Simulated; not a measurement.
Start of a relaxation of Be 2H with hex-I2 stacking, 14 layers:

```
CELL_PARAMETERS angstrom
      2.26452     0.00000     0.00000
     -1.13226     1.96113     0.00000
      0.00000     0.00000    24.93706
ATOMIC_POSITIONS crystal
  Be 0.00000 0.00000 0.00000
  Be 0.33333 0.66667 0.07143
  Be 0.00000 0.00000 0.14286
  Be 0.33333 0.66667 0.21429
  Be 0.00000 0.00000 0.28571
  Be 0.33333 0.66667 0.35714
  Be 0.66667 0.33334 0.42857
  Be 0.00000 0.00000 0.50000
  Be 0.66667 0.33334 0.57143
  Be 0.00000 0.00000 0.64286
  Be 0.66667 0.33334 0.71429
  Be 0.00000 0.00000 0.78571
  Be 0.66667 0.33334 0.85714
  Be 0.33333 0.66667 0.92857
```

The numbers are results of PBE (plane waves to 420 eV, PAW), not measurements. No spin–orbit coupling. Its k-point mesh 27×27×3, Fermi–Dirac width 0.1 eV.

Held fixed: cell quantities a, b, gamma; free forces relaxed under 0.01 eV/Å.

Q: What does it relax into, and how much energy is released?

A: The energy falls by 0.016 eV, and the end has space group P6_3/mmc, which the start had and the run cannot lower.

```
CELL_PARAMETERS angstrom
      2.26452     0.00000     0.00000
     -1.13226     1.96113     0.00000
      0.00000     0.00000    25.07338
ATOMIC_POSITIONS crystal
  Be 0.00000 0.00000 0.00115
  Be 0.33333 0.66667 0.07190
  Be 0.00000 0.00000 0.14286
  Be 0.33333 0.66667 0.21381
  Be 0.00000 0.00000 0.28457
  Be 0.33333 0.66667 0.35636
  Be 0.66667 0.33333 0.42935
  Be 0.00000 0.00000 0.50115
  Be 0.66667 0.33333 0.57190
  Be 0.00000 0.00000 0.64286
  Be 0.66667 0.33333 0.71381
  Be 0.00000 0.00000 0.78457
  Be 0.66667 0.33333 0.85636
  Be 0.33333 0.66667 0.92935
```
